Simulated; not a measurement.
The reference is C in the diamond structure (space group Fd-3m, No. 227).

```yaml
crystal:
  lattice:
    - [0.00000, 1.78581, 1.78581]
    - [1.78581, 0.00000, 1.78581]
    - [1.78581, 1.78581, 0.00000]
  atoms:
    - { symbol: C, position: [0.50000, 0.50000, 0.50000] }
    - { symbol: C, position: [0.75000, 0.75000, 0.75000] }
```

Cartesian axes are those of the cell as printed.

Calculations: PBE/PAW, no SOC, earlier PAW set.

One thing is altered: tensor shear ε_xy = +0.83 % (engineering shear γ = 0.0166); the atoms relax in the strained cell.

Q: Predict the stress tensor and what it implies for the stiffness.

A: Stress of the strained cell less that of the base (GPa, compression positive):
```
   0.19   -9.25    0.00
  -9.25    0.19    0.00
   0.00    0.00    0.02
```

Then −Δσ/γ with γ = 2ε = 0.0166 gives relaxed-ion elastic constants: C66 ≈ 557 GPa.

No phonon test of stability was made.
